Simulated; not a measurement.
```yaml
crystal:
  lattice:
    - [0.03196, 6.47139, 6.47139]
    - [6.46381, 0.03963, 6.46372]
    - [6.46381, 6.46372, 0.03963]
  atoms:
    - { symbol: Sn, position: [0.00406, 0.00575, 0.00575] }
    - { symbol: Sn, position: [0.99054, 0.00800, 0.49182] }
    - { symbol: Sn, position: [0.99054, 0.49182, 0.00800] }
    - { symbol: Sn, position: [0.99923, 0.50190, 0.50190] }
    - { symbol: Sn, position: [0.49628, 0.99589, 0.99589] }
    - { symbol: Sn, position: [0.50602, 0.00506, 0.50524] }
    - { symbol: Sn, position: [0.50602, 0.50524, 0.00506] }
    - { symbol: Ge, position: [0.50871, 0.49128, 0.49128] }
    - { symbol: Ge, position: [0.12605, 0.12491, 0.12491] }
    - { symbol: Sn, position: [0.12516, 0.12295, 0.62354] }
    - { symbol: Sn, position: [0.12516, 0.62354, 0.12295] }
    - { symbol: Sn, position: [0.13953, 0.62032, 0.62032] }
    - { symbol: Sn, position: [0.62318, 0.12434, 0.12434] }
    - { symbol: Ge, position: [0.62048, 0.13845, 0.62033] }
    - { symbol: Ge, position: [0.62048, 0.62033, 0.13845] }
    - { symbol: Sn, position: [0.61855, 0.62023, 0.62023] }
```

The mixing enthalpy is taken against the end members in the diamond type, relaxed in the same cell and mesh.

Values marked by level come from PBE (plane waves to 420 eV, PAW); HSE06 (plane waves to 420 eV, PAW). Geometries and values that name no level are of the first. No spin–orbit coupling. Its k-point mesh 4×4×4, Fermi–Dirac width 0.01 eV. HSE06 ran on meshes of its own (3×3×3); its edges and gaps are taken over the mesh and over extra points off it, mostly where PBE has its edges.

Give the composition and order of this alloy cell, and its volume, bond lengths, mixing enthalpy and gap.

A 16-atom cell of (Ge,Sn) started in the diamond structure, site fractions Ge 0.250, Sn 0.750, short-range order 0.00 in the first shell of the mixed sites (0 is random, a negative value favours unlike neighbours), space group Cm at the end.
| Quantity | Result |
|---|---|
| volume per atom | 33.51 Å³ |
| Sn–Sn bonds | 2.847 Å on average, from 2.815 to 2.884 (18) |
| Ge–Sn bonds | 2.745 Å on average, from 2.698 to 2.793 (12) |
| Ge–Ge bonds | 2.622 Å on average, from 2.622 to 2.622 (2) |
| mixing enthalpy per site of the mixed sublattice | 45 meV |
| departure of the mean lattice parameter from Vegard's line | +0.3 % |
| PBE gap over the mesh and listed points off it | closed or nearly so |
| HSE06 gap (3×3×3 mesh) | closed |
